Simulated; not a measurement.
The (310) surface of silicon in its 1x1 cell, relaxed from an ideal cut (the real face may reconstruct), outermost plane spacing 0.86 Å in the ideal cut (in the relaxation 4 Si–Si bonds formed)

Method: r2SCAN, at the PBE geometry (plane waves to 500 eV, PAW).

Set-up: 28 atoms, 11.2 Å thick at the start; mesh 5x3x1; 0.025 eV smearing; dipole correction on; single point; on the structure that PBE left under its start's symmetry; no spin (no spin-polarised run to compare, though such a face may carry moments), no spin-orbit, no U. The slab shows no gap on its mesh.

- surface energy (mean of both faces): 1.76 J/m²
- work function of the top face: 4.33 eV
- ionisation potential (bulk valence edge below the top vacuum level): 4.59 eV
- cost: about 80 core-seconds (a rough figure)
